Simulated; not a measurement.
Defect calculation: F_O in rutile SnO2

Method: PBE, PAW (plane waves to 420 eV). The supercell holds 72 host sites (2×2×3 repeats of the unit cell), with a 2×2×2 shifted k-point sampling for the final energies. Site at the start: the O site. Charged cells carry a point-charge image correction with potential alignment at far atoms. Dielectric constants: PBE linear response of the host. Host gap at this level: 0.68 eV. Finite-size and sampling errors can reach tenths of an eV here. Levels are measured in PBE's own, too narrow, gap. Spin–orbit coupling is left out. Each state is the lowest found from its start.

Formation energies E_f are given with the Fermi level at the valence-band maximum. Chemical conditions: O-rich (Δμ(O) = 0.00 eV, Δμ(F) = -1.73 eV, bounded by SnF4 (I4/mmm); only phases computed here count, gases as isolated molecules at 0 K); Sn-rich (Δμ(O) = -2.31 eV, Δμ(F) = -3.29 eV, bounded by litharge SnO, SnF2 (C2/c); only phases computed here count, gases as isolated molecules at 0 K). Reference phases: F: F2 molecule in a box, O: O2 molecule in a box.

```json
[
 {"charge": "+1", "moment (μB)": "not spin-polarised", "largest move off a lattice site (Å)": "0.15", "image correction with alignment (eV)": "0.14", "E_f, O-rich (eV)": "-0.28", "E_f, Sn-rich (eV)": "-1.03"},
 {"charge": "0*", "moment (μB)": "quenched", "largest move off a lattice site (Å)": "0.15", "image correction with alignment (eV)": "–", "E_f, O-rich (eV)": "–", "E_f, Sn-rich (eV)": "–"},
 {"charge": "−1†", "moment (μB)": "not spin-polarised", "largest move off a lattice site (Å)": "0.15", "image correction with alignment (eV)": "0.03", "E_f, O-rich (eV)": "–", "E_f, Sn-rich (eV)": "–"}
]
```

* At this level the carrier isn't localised at the defect: at charge 0 electrons occupy the conduction band. Such a state is shallow or no state of the defect, and this cell gives it no level.

† Not settled in this cell, so no level is given: charge −1: carriers not clearly localised, level within 0.1 eV of a band edge or past it.

Starting moments that weren't kept: charge 0 began with 1 μB and ended with 0.0.

Flagged in the runs: a host whose relaxation on this sampling wasn't shown to rest, a strain field that reaches the edge of the cell.

All states together cost about 60 core-minutes (a rough figure).
